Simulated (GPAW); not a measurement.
# Worked example: self-consistent single point of Mg3Si2O9 (P31m, 14 atoms in the cell) in GPAW

Method of the run: LDA (Perdew-Wang 92), GPAW PAW datasets LDA (gpaw-data 1.0.1) (plane waves; GPAW).

Input as run:

```python
from ase import Atoms
from ase.units import GPa
from gpaw import GPAW

atoms = Atoms(['Mg', 'Mg', 'Mg', 'Si', 'Si', 'O', 'O', 'O', 'O', 'O', 'O', 'O', 'O', 'O'],
              cell=[[5.414820, 0.000000, 0.000000],
                    [-2.707410, 4.689372, 0.000000],
                    [0.000000, 0.000000, 7.410610]],
              scaled_positions=[[0.000000, 0.355860, 0.452210],
                                [0.644140, 0.644140, 0.452210],
                                [0.355860, 0.000000, 0.452210],
                                [0.666667, 0.333333, 0.070310],
                                [0.333333, 0.666667, 0.070310],
                                [0.000000, 0.000000, 0.347030],
                                [0.694090, 0.000000, 0.574670],
                                [0.000000, 0.694090, 0.574670],
                                [0.305910, 0.305910, 0.574670],
                                [0.499210, 0.000000, 0.999680],
                                [0.000000, 0.499210, 0.999680],
                                [0.500790, 0.500790, 0.999680],
                                [0.666667, 0.333333, 0.293260],
                                [0.333333, 0.666667, 0.293260]],
              pbc=True)

calc = GPAW(mode={'name': 'pw', 'ecut': 950},
            xc='LDA',
            kpts=(5, 5, 3),
            occupations={'name': 'fermi-dirac', 'width': 0.136},
            nbands=-18,
            convergence={'density': 1e-05, 'energy': 1e-05},
            symmetry={'symmorphic': False, 'tolerance': 0.0005},
            maxiter=150,
            txt='-')

atoms.calc = calc

energy = atoms.get_potential_energy()
print('Energy (eV):', round(energy, 6))
forces = atoms.get_forces()
print('Forces (eV/Ang):')
print(forces.round(5))
stress = atoms.get_stress()
print('Stress (GPa, Voigt):', (stress / GPa).round(4))
```

Output (repeated stretches shortened):

```
Input parameters:
  convergence: {density: 1e-05,
                energy: 1e-05}
  kpts: [5 5 3]
  maxiter: 150
  mode: {ecut: 950,
         name: pw}
  nbands: -18
  occupations: {name: fermi-dirac,
                width: 0.136}
  symmetry: {symmorphic: False,
             tolerance: 0.0005}

species:
  Mg:
    name: Magnesium
    Z: 12.0
    valence: 10
    core: 2
    charge: 0.0
    file: Mg.LDA.gz

    # Using partial waves for Mg as LCAO basis

  Si:
    name: Silicon
    Z: 14.0
    valence: 4
    core: 10
    charge: 0.0
    file: Si.LDA.gz

    # Using partial waves for Si as LCAO basis

  O:
    name: Oxygen
    Z: 8.0
    valence: 6
    core: 2
    charge: 0.0
    file: O.LDA.gz

    # Using partial waves for O as LCAO basis

Reference energy: -50250.289031  # eV

Spin-paired calculation

Convergence criteria:
 Maximum [total energy] change in last 3 cyles: 1e-05 eV / valence electron
 Maximum integral of absolute [dens]ity change: 1e-05 electrons / valence electron
 Maximum integral of absolute [eigenst]ate change: 4e-08 eV^2 / valence electron
 Maximum number of scf [iter]ations: 150

Symmetries present (total): 6
Symmetries with fractional translations: 0
75 k-points: 5 x 5 x 3 Monkhorst-Pack grid
12 k-points in the irreducible part of the Brillouin zone
       k-points in crystal coordinates                weights
   0:     0.00000000    0.00000000    0.00000000          1/75
   1:     0.00000000    0.00000000    0.33333333          2/75
   2:     0.20000000    0.00000000    0.00000000          6/75
   3:     0.20000000    0.00000000    0.33333333         12/75
   4:     0.40000000   -0.20000000   -0.33333333          6/75
   5:     0.40000000   -0.20000000    0.00000000          6/75
   6:     0.40000000   -0.20000000    0.33333333          6/75
   7:     0.40000000    0.00000000    0.00000000          6/75
   8:     0.40000000    0.00000000    0.33333333         12/75
   9:     0.40000000    0.40000000   -0.33333333          6/75
          ...
  11:     0.40000000    0.40000000    0.33333333          6/75

Wave functions: Plane wave expansion
  Cutoff energy: 950.000 eV
  Number of coefficients (min, max): 12451, 12559
  Pulay-stress correction: 0.000000 eV/Ang^3 (de/decut=0.000000)

Occupation numbers: Fermi-Dirac:
  width: 0.1360  # eV

Eigensolver

Densities:
  Coarse grid: 40*40*54 grid
  Fine grid: 80*80*108 grid
  Total Charge: 0.000000

Density mixing:
  Method: separate
  Backend: pulay
  Linear mixing parameter: 0.05
  old densities: 5
  Damping of long wavelength oscillations: 50

Hamiltonian:
  XC and Coulomb potentials evaluated on a 80*80*108 grid
  External potential:
    NoExternalPotential

Number of atoms: 14
Number of atomic orbitals: 68
Number of bands in calculation: 64
Number of valence electrons: 92
Bands to converge: occupied

Density initialized from atomic densities
  64 bands from LCAO basis set

Atomic positions and initial magnetic moments

Positions:
   0 Mg    -0.963459    1.668760    3.351152    ( 0.0000,  0.0000,  0.0000)
   1 Mg     1.743951    3.020612    3.351152    ( 0.0000,  0.0000,  0.0000)
   2 Mg     1.926918    0.000000    3.351152    ( 0.0000,  0.0000,  0.0000)
   3 Si     2.707413    1.563122    0.521040    ( 0.0000,  0.0000,  0.0000)
   4 Si    -0.000003    3.126250    0.521040    ( 0.0000,  0.0000,  0.0000)
   5 O      0.000000    0.000000    2.571704    ( 0.0000,  0.0000,  0.0000)
   6 O      3.758372    0.000000    4.258655    ( 0.0000,  0.0000,  0.0000)
   7 O     -1.879186    3.254846    4.258655    ( 0.0000,  0.0000,  0.0000)
   8 O      0.828224    1.434526    4.258655    ( 0.0000,  0.0000,  0.0000)
   9 O      2.703132    0.000000    7.408239    ( 0.0000,  0.0000,  0.0000)
  10 O     -1.351566    2.340981    7.408239    ( 0.0000,  0.0000,  0.0000)
  11 O      1.355844    2.348391    7.408239    ( 0.0000,  0.0000,  0.0000)
  12 O      2.707413    1.563122    2.173235    ( 0.0000,  0.0000,  0.0000)
  13 O     -0.000003    3.126250    2.173235    ( 0.0000,  0.0000,  0.0000)

Unit cell:
           periodic     x           y           z      points  spacing
  1. axis:    yes    5.414820    0.000000    0.000000    40     0.1172
  2. axis:    yes   -2.707410    4.689372    0.000000    40     0.1172
  3. axis:    yes    0.000000    0.000000    7.410610    54     0.1372

  Lengths:   5.414820   5.414820   7.410610
  Angles:   90.000000  90.000000 119.999998

Effective grid spacing dv^(1/3) = 0.1296

     iter     time        total  log10-change:
                         energy   eigst   dens
iter:   1 --:--:--  -107.001015
iter:   2 --:--:--  -104.321918   -0.74  -0.90
iter:   3 --:--:--  -101.671414   -1.38  -0.97
iter:   4 --:--:--   -97.949056   -0.83  -1.05
iter:   5 --:--:--   -97.928861   -2.05  -1.37
iter:   6 --:--:--   -97.903599   -2.20  -1.38
   [... 6 lines left out ...]
iter:  13 --:--:--   -97.778234   -4.33  -2.55
iter:  14 --:--:--   -97.772602   -4.12  -2.59
iter:  15 --:--:--   -97.770620   -5.05  -2.72
iter:  16 --:--:--   -97.768870   -4.74  -2.80
iter:  17 --:--:--   -97.768685   -5.46  -2.99
iter:  18 --:--:--   -97.768463c  -5.49  -3.03
iter:  19 --:--:--   -97.768388c  -5.52  -3.09
iter:  20 --:--:--   -97.768681c  -6.02  -3.31
iter:  21 --:--:--   -97.768709c  -6.70  -3.48
iter:  22 --:--:--   -97.768680c  -6.45  -3.66
iter:  23 --:--:--   -97.768689c  -7.38  -4.01
iter:  24 --:--:--   -97.768683c  -7.93c -4.05
iter:  25 --:--:--   -97.768648c  -7.87c -4.15
iter:  26 --:--:--   -97.768603c  -7.40c -4.28
iter:  27 --:--:--   -97.768601c  -8.68c -4.43
iter:  28 --:--:--   -97.768620c  -8.73c -4.47
iter:  29 --:--:--   -97.768624c  -9.02c -4.56
iter:  30 --:--:--   -97.768624c  -9.06c -4.61
iter:  31 --:--:--   -97.768626c  -9.36c -4.69
iter:  32 --:--:--   -97.768630c  -8.92c -4.76
iter:  33 --:--:--   -97.768626c  -9.46c -5.02c

Converged after 33 iterations.

Dipole moment: (0.000000, -0.000000, -14.664297) |e|*Ang

Energy contributions relative to reference atoms: (reference = -50250.289031)

Kinetic:        +78.867272
Potential:      -76.668824
External:        +0.000000
XC:            -101.149918
Entropy (-ST):   -0.764088
Local:           +1.564887
SIC:             +0.000000
--------------------------
Free energy:    -98.150670
Extrapolated:   -97.768626

Showing only first 2 kpts
 Kpt  Band  Eigenvalues  Occupancy
  0    44      0.28302    1.31663
  0    45      0.37827    0.97772
  0    46      0.42464    0.80958
  0    47      0.42465    0.80955

  1    44      0.31179    1.21854
  1    45      0.31180    1.21849
  1    46      0.44533    0.73746
  1    47      0.44534    0.73741

Fermi level: 0.37220

No gap
No difference between direct/indirect transitions
Energy (eV): -97.768626

Forces in eV/Ang:
  0 Mg   -0.00664    0.01150    0.26501
  1 Mg   -0.00664   -0.01150    0.26501
  2 Mg    0.01328   -0.00000    0.26501
  3 Si    0.00000    0.00000    0.11709
  4 Si   -0.00000   -0.00000    0.11709
  5 O     0.00000    0.00000    0.58656
  6 O    -0.08466    0.00000   -0.63511
  7 O     0.04233   -0.07332   -0.63511
  8 O     0.04233    0.07332   -0.63511
  9 O     0.00236    0.00000    0.16516
 10 O    -0.00118    0.00205    0.16516
 11 O    -0.00118   -0.00205    0.16516
 12 O    -0.00000    0.00000   -0.10247
 13 O    -0.00000   -0.00000   -0.10247

Stress tensor:
     0.037943    -0.000000    -0.000000
    -0.000000     0.037943    -0.000000
    -0.000000    -0.000000     0.032569
Stress (GPa, Voigt): [ 6.0792  6.0792  5.2181 -0.     -0.     -0.    ]
```

The run converged in 33 iterations. GPAW prints stress with tension positive.

At such cutoffs GPAW's stress carries a finite-basis (Pulay) error, which enters relaxed cells too; its log prints stress with tension positive.

The starting cell comes from a database of computed structures (which also holds hypothetical and non-ambient phases and stackings), without a prior relaxation at this level. The cell has the make-up of the serpentine mineral lizardite, Mg3Si2O5(OH)4, without its hydrogen, so it is a hypothetical compound whose oxygen 2p states are partly empty. Such holes can carry magnetic moments, but the run was spin-paired and no magnetic state was tried, so a lower state may exist. The run gives no clean gap (levels at the Fermi energy touch, overlap or are partly filled at this smearing), which alone does not show that the compound is a metal.

Cost on one core of a shared machine: roughly 10 min.
